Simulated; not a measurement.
Consider KNbO3 (space group P4mm, No. 99; a = 3.993 Å, c = 4.223 Å).

(Cell as relaxed with PBE.)

Levels (PAW): PBE (420 eV, no spin-orbit coupling); r2SCAN (500 eV, no spin-orbit coupling).

Each level relaxes its own structure.

```json
[
 {"base": "volume per atom", "PBE": "13.46 Å³", "r2SCAN": "12.98 Å³"},
 {"base": "lattice parameter a", "PBE": "3.993 Å", "r2SCAN": "3.975 Å"}
]
```

The change: a hydrostatic pressure of 60 GPa.

| quantity | PBE | r2SCAN |
|---|---|---|
| lattice parameter a | 3.727 Å | (withheld) |
| c/a ratio | 1.013 | (withheld) |

### Question
Predict the r2SCAN column.

### Answer

- lattice parameter a, r2SCAN: 3.719 Å
- c/a ratio, r2SCAN: 1.012

PBE's lattice parameter a lies 0.0086 Å above r2SCAN's (0.2 %). Neither level is exact; r2SCAN is the comparison here, not a measurement.

Load acts through the strain it causes; cell and atoms are relaxed under it. No phonon test of stability was made. No other phases were tried under pressure. This is not the structure that KNbO3 has at room temperature and ambient pressure.
